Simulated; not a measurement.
Starting geometry of a relaxation of a model of amorphous Zr$_{20}$O$_{41}$Na$_{2}$, as a machine-learned potential (CHGNet) left it. It is a model cell: composition and starting density were chosen by hand, and all elements were melted together.

```xyz
63
Lattice="9.3345 0.0000 0.0000 0.0000 9.3345 0.0000 0.0000 0.0000 9.3345" Properties=species:S:1:pos:R:3 pbc="T T T"
Zr     8.8624     4.8880     9.1113
Zr     6.7162     0.4267     7.4243
Zr     2.7070     0.9836     3.4535
Zr     8.8811     0.3392     4.8734
Zr     6.2970     4.1333     2.4956
Zr     2.5663     6.0712     8.5665
Zr     8.0493     1.1401     1.0953
Zr     0.9125     4.5638     3.1838
Zr     4.2223     8.1876     6.4715
Zr     6.1183     6.8005     0.1700
Zr     7.7920     3.7427     5.4895
Zr     0.4298     7.6293     1.9025
Zr     1.9919     2.8038     6.5115
Zr     0.7681     8.9004     7.7881
Zr     4.2569     5.1033     4.9874
Zr     4.8467     0.8262     0.6470
Zr     1.9683     2.6810     0.5118
Zr     5.5665     3.5940     8.1340
Zr     3.8056     7.3694     2.6023
Zr     5.7146     1.3800     4.2748
O      2.2769     7.0016     1.1249
O      2.6411     8.1154     7.8097
O      6.2341     2.4260     6.3701
O      3.2514     6.1928     6.4813
O      7.7090     4.4407     7.4265
O      1.3476     1.3362     5.0617
O      8.1812     4.1478     3.1119
O      1.7369     2.6770     2.6915
O      6.7508     4.5151     0.4616
O      0.5614     6.5271     8.2079
O      6.8483     8.9805     0.1992
O      9.1406     2.7078     0.4298
O      4.6412     5.5029     8.6964
O      8.6083     9.2490     2.8109
O      8.6646     1.0185     7.0104
O      3.9456     0.6715     5.2512
O      4.0994     2.8666     0.0922
O      4.7677     3.2388     3.7522
O      6.3219     1.9017     2.1339
O      6.7259     9.1870     5.3290
O      6.3609     5.0051     4.7840
O      5.4337     6.0132     2.2055
O      0.0110     8.1047     6.0209
O      5.9736     7.6084     7.4376
O      4.7028     0.5076     7.8996
O      3.8394     3.5962     6.4724
O      7.7572     2.0231     4.4112
O      2.0145     8.4582     3.2692
O      4.6208     7.2028     4.5983
O      8.1699     6.5600     0.8861
O      1.2059     4.7141     1.1520
O      1.8061     1.4787     8.0155
O      6.5841     1.9667     8.9357
O      4.6038     8.0164     0.7879
O      4.6571     0.1079     2.8810
O      1.6280     4.1216     8.1197
O      0.1763     9.1246     0.3679
O      0.5952     4.0135     5.3623
O      2.8538     0.9388     1.2709
O      0.0972     6.4487     3.4796
O      2.8163     5.4668     3.5955
Na     1.0993     6.3060     5.6699
Na     7.0855     7.0973     4.3938
```

Level of theory: PBE, scalar-relativistic without spin-orbit coupling (plane waves to 420 eV, PAW). Sampling: the zone centre alone; Fermi-Dirac width 0.02 eV; no spin polarisation. The cell may change its shape at fixed volume.

Bonds are counted up to Zr-Zr 3.41 Å, Zr-O 2.88 Å, Zr-Na 3.53 Å, O-O 1.58 Å, O-Na 2.78 Å, Na-Na 3.65 Å. Two cations that share two anions don't count as bonded, nor two that share one unless they lie closer than Zr-Zr 3.32 Å, Zr-Na 3.43 Å, Na-Na 3.55 Å.

### Question
What does the relaxation do?

### Answer
The energy falls by 6 meV/atom in 13 steps, and the largest force component goes from 0.67 to 0.017 eV/Å. Self-consistency was reached. Stress components of up to 1.6 GPa stay. Mean coordination at one set of cut-offs (metal atoms count anions alone where O, N, F or Cl are present): Zr 6.45 to 6.50, O 3.37 to 3.39, Na 4.50 to 4.50.

### Question
Which 6 atoms move most, and how (Å, apart from the cell's own change and a common shift)?

### Answer

| atom | dx | dy | dz |
|---|---|---|---|
| Na63 | -0.06 | 0.02 | -0.17 |
| O46 | -0.09 | 0.02 | -0.12 |
| O43 | 0.10 | 0.07 | 0.02 |
| O27 | 0.04 | -0.03 | -0.09 |
| O23 | -0.03 | 0.08 | 0.06 |
| O40 | -0.06 | 0.03 | 0.07 |
